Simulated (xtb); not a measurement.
xtb 6.7.1, GFN2-xTB: In(OH)(nBu)2 (CCC[CH2][In]([OH])[CH2]CCC), 29 atoms. The geometry is a generated start, not checked to be a minimum at this level.

```
Property                  Result
-----------------  -------------
run flags                 --grad
method                  GFN2-xTB
--acc                1 (default)
--etemp (K)        300 (default)
basis functions               65
valence electrons             60
```

```xyz
29

In    -0.3364     0.7378     0.7891
O      1.0144     2.1013     1.2595
H      1.0110     2.9633     0.8491
C     -1.5749     1.3015    -1.0495
C     -0.6529     1.2449    -2.2551
C     -1.3834     1.4784    -3.5834
C     -1.9495     2.8870    -3.7152
H     -2.3973     0.5957    -1.1494
H     -1.9765     2.3026    -0.8942
H      0.1406     1.9942    -2.1493
H     -0.1707     0.2603    -2.3013
H     -0.6770     1.3021    -4.3990
H     -2.1913     0.7495    -3.6807
H     -1.1624     3.6243    -3.5828
H     -2.7230     3.0676    -2.9732
H     -2.3880     3.0246    -4.7007
C      0.0551    -1.0526     2.1214
C      1.5587    -1.2317     2.1907
C      1.9866    -2.3538     3.1433
C      1.5874    -3.7374     2.6423
H     -0.3672    -0.8489     3.1063
H     -0.4510    -1.9114     1.6810
H      1.9529    -1.4477     1.1915
H      2.0071    -0.2930     2.5260
H      3.0728    -2.3172     3.2539
H      1.5450    -2.1812     4.1276
H      1.9811    -3.9076     1.6420
H      0.5058    -3.8443     2.6097
H      1.9830    -4.5083     3.3004
```

One run each on 1 thread. Values of broydamp tried: 0.02, 0.05, 0.1, 0.2, 0.4 (default), 0.6, 0.8, 1.

### Question
Predict the course of the SCC iterations along this series.

### Answer
Fewest SCC iterations, within one of each other: 0.2 with 13, 0.4 (default) with 12, 0.6 with 13. The count rises to 19 at 0.02. All converge to one solution.

| broydamp | SCC iterations | end |
|---|---|---|
| 0.02 | 19 | same solution |
| 0.05 | 17 | same solution |
| 0.1 | 15 | same solution |
| 0.2 | 13 | same solution |
| 0.4 (default) | 12 | same solution |
| 0.6 | 13 | same solution |
| 0.8 | 14 | same solution |
| 1 | 16 | same solution |
